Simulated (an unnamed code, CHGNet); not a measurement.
## Hf₂Si (I4/mcm, No. 140, 6 atoms in the primitive cell, a and c of the conventional body-centred cell; start mp-9938): properties by level of theory

```
level (code)        lattice constant a (Å)  c axis length (Å)
------------------  ----------------------  -----------------
CHGNet-r²SCAN                        6.376              5.536
PBE (unnamed code)                         6.583              5.194
PBEsol (unnamed code)                      6.511              5.143
r²SCAN (unnamed code)                      6.559              5.168
r²SCAN-D4 (unnamed code)                   6.548              5.160
```

Caveats: the relaxation could not lower the start's symmetry, so the cell can be a saddle point above a distorted one (CHGNet-r²SCAN, PBE, PBEsol, r²SCAN, r²SCAN-D4). The unnamed code's density-functional and Hartree–Fock values are scalar-relativistic unless marked +SOC, with PAW data made under PBE.

Static lattice: no zero-point or thermal effects.

A start named mp-… is a Materials Project structure, which need not be a measured phase.

The unnamed code is a program for electronic structure.
